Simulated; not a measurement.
**(0,12) black phosphorus nanotube**

Levels: PBE (plane waves to 420 eV, PAW); r2SCAN (plane waves to 500 eV, PAW). Unmarked values and the geometry are of the first. Mesh 1×1×8. No spin polarisation. Isolated but for its images, in a cell 26 Å wide. A hypothetical model, rolled from the flat sheet. Symmetry and one short period hold its shape; lower forms weren't sought. Each atom has three bonded neighbours, as in the flat sheet, with the bonds around the outer side stretched. Buckling under compression is shut out by symmetry and the short period.

```
Quantity                                                                                                              Result
---------------------------------------------------------  -----------------------------------------------------------------
period along the axis (48 atoms)                                                                                     4.145 Å
largest distance between nuclei across the axis                                                                      16.35 Å
PBE gap                                                    0.08 eV, nearly direct, from k = 0.292 × 2π/c to k = 0.302 × 2π/c
valence and conduction edges under the vacuum level (PBE)                                                   5.11 and 5.03 eV
r2SCAN gap at this geometry                                                                                          0.14 eV
axial stiffness dF/dε                                                                                                  42 nN
```

```xyz
48
Lattice="26.0000 0.0000 0.0000 0.0000 26.0000 0.0000 0.0000 0.0000 4.1445" Properties=species:S:1:pos:R:3 pbc="T T T"
P     21.1750    13.0000     0.3758
P     20.8966    15.1165     1.6968
P     18.8784    14.5752     2.3597
P     19.0857    13.0000     3.8568
P     20.0798    17.0882     0.3757
P     18.7811    18.7811     1.6969
P     17.3035    17.3035     2.3597
P     18.2706    16.0430     3.8567
P     17.0882    20.0798     0.3757
P     15.1165    20.8966     1.6968
P     14.5752    18.8784     2.3597
P     16.0430    18.2706     3.8567
P     13.0000    21.1750     0.3758
P     10.8835    20.8966     1.6968
P     11.4248    18.8784     2.3597
P     13.0000    19.0857     3.8568
P      8.9118    20.0798     0.3757
P      7.2189    18.7811     1.6969
P      8.6965    17.3035     2.3597
P      9.9570    18.2706     3.8567
P      5.9202    17.0882     0.3757
P      5.1034    15.1165     1.6968
P      7.1216    14.5752     2.3597
P      7.7294    16.0430     3.8567
P      4.8250    13.0000     0.3758
P      5.1034    10.8835     1.6968
P      7.1216    11.4248     2.3597
P      6.9143    13.0000     3.8568
P      5.9202     8.9118     0.3757
P      7.2189     7.2189     1.6969
P      8.6965     8.6965     2.3597
P      7.7294     9.9570     3.8567
P      8.9118     5.9202     0.3757
P     10.8835     5.1034     1.6968
P     11.4248     7.1216     2.3597
P      9.9570     7.7294     3.8567
P     13.0000     4.8250     0.3758
P     15.1165     5.1034     1.6968
P     14.5752     7.1216     2.3597
P     13.0000     6.9143     3.8568
P     17.0882     5.9202     0.3757
P     18.7811     7.2189     1.6969
P     17.3035     8.6965     2.3597
P     16.0430     7.7294     3.8567
P     20.0798     8.9118     0.3757
P     20.8966    10.8835     1.6968
P     18.8784    11.4248     2.3597
P     18.2706     9.9570     3.8567
```
